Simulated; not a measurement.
Substrate model: Si(100) 2x1 dimer surface, one row of 4 dimers, 5 layers, bottom layer H-capped and fixed, every top atom capped by H; cell 7.7 x 15.3 Å; two neighbouring H replaced by SH; about 5 Å thick over the host's atoms, 24 atoms held; the lower dihydride is canted and the layers over it are shifted sideways by a few tenths of an Å, alike in all states. Computed with PBE-D3(BJ) (plane waves to 420 eV, PAW). Sampling: 2x1x1 k points. The slab states were run without spin polarisation. Slab thickness, cell and mesh are as stated and are not converged limits. All energies are electronic energies at 0 K, without vibrations. Each state was relaxed from one prepared geometry.

End state of this step: the surface fragment of GeH4 exchanges a second ligand with a neighbouring S-H group. Atoms near the product:

```
atom    x (Å)   y (Å)   z (Å)
------  -----  ------  ------
H(60)   1.136  12.119   9.012
H(61)   4.617  12.122   9.010
S(62)   4.803   8.252   9.655
S(64)   0.958   8.266   9.660
H(65)   2.955  10.581  11.019
Ge(a0)  6.710   9.446   9.581
H(a2)   6.707  10.279  10.875
H(a3)   2.951  11.257  11.349
H(a4)   6.709  10.283   8.283
```

Problem. What energy does it take to move H2 into the gas, one a cell, with the surface relaxed behind it, and what are its closest contacts before it leaves?

Solution. 0.08 eV. Its closest contacts to the rest of the cell: H(a3)...H(61) 3.00 Å, H(65)...H(61) 3.03 Å, H(a3)...H(60) 3.08 Å.
